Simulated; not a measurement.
Input and report of a finite-temperature phonon run (PBEsol). The cell was generated from a structure type, relaxed within its symmetry, and need not be the phase found at ambient conditions. Spin-orbit coupling is not included. The cell is fixed at its relaxed static size. Melting and transitions to other phases are not modelled.

Input:
```yaml
crystal:
  lattice:
    - [4.814713792, 0.0, 0.0]
    - [0.0, 4.814713792, 0.0]
    - [0.0, 0.0, 4.814713792]
  atoms:
    - { symbol: Cs, position: [0.0, 0.0, 0.0] }
    - { symbol: Pb, position: [0.5, 0.5, 0.5] }
    - { symbol: F, position: [0.0, 0.5, 0.5] }
    - { symbol: F, position: [0.5, 0.5, 0.0] }
    - { symbol: F, position: [0.5, 0.0, 0.5] }
kpoints:
  mp_grid: { grid: [4, 4, 4] }
hamiltonian:
  xc: pbesol
  pseudopotentials: { kind: paw }
scf:
  occupations: { method: fixed }
phonons:
  supercell: [2, 2, 2]
  self_consistent:
    temperatures: [300, 600]
    max_frequency_error: 3.0
    max_frames: 240
checkpoint:
  write: run
output:
  stress: true
```

```
--- Phonons at temperature: the self-consistent harmonic approximation ---
  56 frames of 40 atoms (2×2×2 cells), in populations of 8, 8, 16, 8 at 600 K and 8, 8 at 300 K: nothing lacks frames
  of 56 their SCF's own steps read whether they stand on a minimum of the electronic energy; no probe, look outside the group or whole filling of a shell is made of a frame, whatever scf.lower_state_search; one on another minimum than the …
  at 300 K
    the largest error of a frequency is 0.26 times what was asked for; the fitted model misses 5.9 % of the forces, every mode counted alike and far frames for less, of frames that it was not fitted to; the frames count as 16.4 of this …
    softest of the free energy's second derivatives: 16.59 ± 1.66 cm⁻¹ at q 0.5000 0.5000 0.5000; ahead of this temperature's last population 16.92
    the crystal stands in this phase at this temperature, as far as these wave vectors tell
    the ions' mean positions are those at rest
    free energy -19746.424060 ± 0.000342 eV a cell, of which vibrations -0.346556; entropy 219.677 ± 0.113 J/(mol·K) of cells
      by the supercell's own 117 modes alone, which lack the rigid motions: not to be laid beside figures on a mesh. There are none: the force constants hold no dipole–dipole term between the supercell's wave vectors
      the supercell's own free energy is the best Gaussian's, an upper bound on the crystal's: what lies beyond it on the fitted surface stands below, to be added
    pressure 0.3620 ± 0.0106 GPa; at rest 0.0355, so that the ions' motion makes +0.3264
      stress (GPa, positive in compression): xx 0.3620 ± 0.0106, yy 0.3620 ± 0.0106, zz 0.3620 ± 0.0106, yz 0.0000 ± 0.0000, xz 0.0000 ± 0.0000, xy -0.0000 ± 0.0000
      by the supercell's own 117 modes alone, which lack the rigid motions: in the warmth about 1/40 of what the motion makes, which no ± holds; not to be laid beside figures on a mesh
    beyond the Gaussian, in the hollow that it stands in and those that the ions reach from there, by exact statistics on the surface that is fitted to the frames (rings of 4 beads):
      free energy -0.030121 ± 0.002168 eV a cell
      leaving out a pair of frames, or group of many, changes the fitted energy by up to 0.13 k_B T, T the rings' temperature (one standard deviation); of these ± those of the frequencies lack the bias that few frames leave, and those of …
      pressure -0.2055 ± 0.0160 GPa; with it, by the rings' own mean, 0.1562 ± 0.0220, so that the ions' motion makes +0.1207: by the supercell's own 117 modes alone, as the Gaussian's
      mean square displacement, over the three axes, of site 2 from 0, F, the most changed: 0.22106 ± 0.00229 Å², of which +0.07583 beyond the Gaussian's
      softest frequency by how far the rings' centres move (above zero always: no sign of whether the crystal stands): 28.67 ± 0.44 cm⁻¹ at q 0.5000 0.5000 0.5000
    frequencies (cm⁻¹; below zero: imaginary; ±: error) of the harmonic crystal, of the Gaussian, of the free energy's second derivatives, each in its own ascending order
      q 0.0000 0.0000 0.0000
           -57.38       55.74 ±  0.29       49.65 ±  1.12
           -57.38       55.74 ±  0.29       49.65 ±  1.12
           -57.38       55.74 ±  0.29       49.65 ±  1.12
            14.73       83.89 ±  0.30       71.35 ±  0.64
            14.73       83.89 ±  0.30       71.35 ±  0.64
            14.73       83.89 ±  0.30       71.35 ±  0.64
            52.32       85.09 ±  0.31       71.81 ±  2.17
            52.32       85.09 ±  0.31       71.81 ±  2.17
            52.32       85.09 ±  0.31       71.81 ±  2.17
           167.71      176.63 ±  0.88      167.31 ±  1.12
           167.71      176.63 ±  0.88      167.31 ±  1.12
           167.71      176.63 ±  0.88      167.31 ±  1.12
      q 0.0000 0.0000 0.5000, and 2 like it
           -19.16       38.34 ±  0.17       33.87 ±  0.29
           -19.16       38.34 ±  0.17       33.87 ±  0.29
            16.12       44.57 ±  0.16       38.28 ±  0.31
            16.12       44.57 ±  0.16       38.28 ±  0.31
            34.69       67.34 ±  0.28       59.92 ±  5.72
            34.69       82.15 ±  0.35       72.63 ±  1.02
            49.38       89.12 ±  0.43       73.68 ±  1.53
            57.48       89.12 ±  0.43       73.68 ±  1.53
            59.98       96.05 ±  0.76       82.74 ±  2.19
            67.53      100.06 ±  0.36       87.13 ±  1.12
            67.53      100.06 ±  0.36       87.13 ±  1.12
           155.58      171.41 ±  0.50      159.42 ±  4.18
           165.59      175.67 ±  0.70      165.38 ±  0.94
           165.59      175.67 ±  0.70      165.38 ±  0.94
           385.96      371.74 ±  1.66      351.39 ±  4.92
      q 0.0000 0.5000 0.5000, and 2 like it
           -66.87       43.21 ±  0.24       19.31 ±  1.27
           -37.28       43.34 ±  0.13       34.84 ±  2.07
           -37.28       43.37 ±  0.18       36.71 ±  1.15
            26.91       45.26 ±  0.15       36.71 ±  1.15
            33.12       45.26 ±  0.15       39.10 ±  0.65
            50.61       78.64 ±  0.32       67.91 ±  1.11
            50.61       78.64 ±  0.32       67.91 ±  1.11
            69.63      103.83 ±  0.27       89.56 ±  0.69
            69.63      103.83 ±  0.27       89.56 ±  0.69
           126.65      130.23 ±  0.20      123.04 ±  0.41
           126.65      130.23 ±  0.20      123.04 ±  0.41
           155.40      174.94 ±  0.65      163.71 ±  1.09
           163.19      175.78 ±  0.77      164.48 ±  1.12
           325.47      310.13 ±  0.74      292.99 ±  1.12
           410.41      396.46 ±  1.29      374.88 ±  1.86
      q 0.5000 0.5000 0.5000
           -69.44       39.20 ±  0.25       16.59 ±  1.66
           -69.44       39.20 ±  0.25       16.59 ±  1.66
           -69.44       39.20 ±  0.25       16.59 ±  1.66
```

 A stable verdict is local, and a supercell this small can stiffen soft modes, so the symmetric phase can look stable where the real crystal is distorted.

Cost: around 3 core-hours (rough).

The program is an electronic-structure code.
